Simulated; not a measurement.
A dielectric-response calculation of TiO2 (I4_1/amd, 6 atoms in the cell) with the program.

Method: LDA (PW92), default PAW files made with PBE (plane waves).

```
CELL_PARAMETERS angstrom
     -1.88304     1.88304     4.73123
      1.88304    -1.88304     4.73123
      1.88304     1.88304    -4.73123
ATOMIC_POSITIONS crystal
  Ti 0.75000 0.25000 0.50000
  Ti 0.00000 0.00000 0.00000
  O  0.54200 0.04200 0.50000
  O  0.79200 0.79200 0.00000
  O  0.20800 0.20800 0.00000
  O  0.95800 0.45800 0.50000
```

Reference input (self-consistent single point, DFT, LDA (PW92), plane waves, default PAW files made with PBE): basis.ecutwfc = 420 eV; kpoints.mp_grid.grid = 9 9 9; hamiltonian.xc = lda; hamiltonian.pseudopotentials = {kind: paw} (the program's default PAW files); scf.occupations.method = fermi_dirac; scf.occupations.width = 0.02 eV. This run's input differs from it in these lines:

Input:
```diff
@@ -17,3 +17,4 @@
   mp_grid:
-    grid: [9, 9, 9]
+    grid: [8, 8, 8]
+    shift: [0.5, 0.5, 0.5]
 hamiltonian:
@@ -24,8 +25,4 @@
   occupations:
-    method: fermi_dirac
-    width: 0.02
-output:
-  forces: true
-  eigenvalues: true
-  stress: true
+    method: fixed
+dielectric: {}
```

The program printed (abridged):

```
SCF iter   1: F=—  HF=-7130.503767 eV  |F-HF|=—  |Δ(HF+E_count)|=         —  Δρ=1.93e-2  dr2=2.21e-1  ethr=1.77e-3  ⟨swp⟩=3.8  Hψ=16483  notcnv=0  defer=305
all-band conjugate gradients solve this SCF's bands
preconditioner: auto → none
SCF iter   2: F=—  HF=-7130.518558 eV  |F-HF|=—  |Δ(HF+E_count)|=   1.48e-2  Δρ=2.28e-2  dr2=3.24e-1  ethr=4.60e-4  ⟨swp⟩=2.0  Hψ=8360  notcnv=0  defer=489
SCF iter   3: F=—  HF=-7130.454704 eV  |F-HF|=—  |Δ(HF+E_count)|=   6.39e-2  Δρ=3.34e-3  dr2=3.65e-3  ethr=4.60e-4  ⟨swp⟩=2.0  Hψ=6380  notcnv=0  defer=491
   [... lines left out ...]
SCF iter   5: F=—  HF=-7130.453838 eV  |F-HF|=—  |Δ(HF+E_count)|=   3.37e-5  Δρ=3.25e-4  dr2=7.62e-5  ethr=4.21e-7  ⟨swp⟩=2.6  Hψ=7473  notcnv=0  defer=592
SCF iter   6: F=—  HF=-7130.453820 eV  |F-HF|=—  |Δ(HF+E_count)|=   1.83e-5  Δρ=4.46e-5  dr2=1.17e-6  ethr=1.59e-7  ⟨swp⟩=2.2  Hψ=6093  notcnv=0  defer=244
SCF iter   7: F=—  HF=-7130.453821 eV  |F-HF|=—  |Δ(HF+E_count)|=   1.26e-6  Δρ=3.00e-6  dr2=2.11e-9  ethr=2.44e-9  ⟨swp⟩=2.4  Hψ=7544  notcnv=0  defer=233
SCF iter   8: F=-7130.453821 eV  HF=-7130.453821 eV  |F-HF|=5.28e-11  |Δ(HF+E_count)|=  5.68e-10  Δρ=4.54e-7  dr2=8.89e-11  ethr=1.00e-12  ⟨swp⟩=9.1  Hψ=16277  notcnv=0
SCF 1 converged in 8 iterations: F = -7130.453821 eV  dr2 = 8.89e-11
DFPT response loops at Γ: preconditioner auto → Resta (q_TF=auto, 2.580 Å⁻¹)  ε∞=5.4 (no band partly filled) …
── the response to a field inside a basis, on 8×8×8 k-points: an SCF that follows is theirs, and a resumed run solves both again ──
Crystal: 6 atoms, lattice volume = 67.105 Å³
Bands: 25, of which v1, the nominal top of the filled ones, is band 24 counted from 1 (23 counted from 0)
k-points: 56 of 512
Initial density: handed on by an earlier stage of this run
Initial wavefunctions: pseudopotential atomic-orbital guess (no wavefunctions were taken with the density)
Eigensolver: Dense (56 Hₖ)
   [... lines left out ...]
Free energy (F): -7130.453821 eV
Fermi energy:    7.116605 eV
   [... lines left out ...]
         0.00000    0.00000   -2.88667
    site 5:
        -5.40747    0.00000   -0.00000
        -0.00000   -1.12668   -0.00000
        -0.00000   -0.00000   -2.88667
  Z* charge neutrality: 6.696e-3 e pre-enforcement
  solved inside a basis spanned on kpoints, on 8×8×8 k-points, its susceptibility summed on 12×12×16: ε∞ is read to err by 2.0e-2, Z* by 2.7e-2 e (field_mesh …
```

The run held two SCFs, which took 13 iterations in all (8 in the first).

Summary of the result:
| Property | Value |
|---|---|
| Free energy E − TS (on the zero of these files) | -7130.4538 eV |
| Top of the valence band (on the code's own zero) | 7.12 eV |
| Gap on the k-point mesh | 2.09 eV |
| ε∞ at this k-point mesh, which may be far from converged in small-gap cells (xx, yy, zz) | 6.89, 6.89, 6.33 |
| Born charges at this mesh (mean of the diagonal, e) | Ti 6.28, Ti 6.28, O -3.14, O -3.14, O -3.14, O -3.14 |

The starting cell has typed, rounded lattice constants, without a prior relaxation at this level. Its lattice was rescaled by up to half a per cent. The shifted mesh does not hold Γ, so a gap read on it misses any band edge there.

Cost on one core of a shared machine: roughly 6 min.
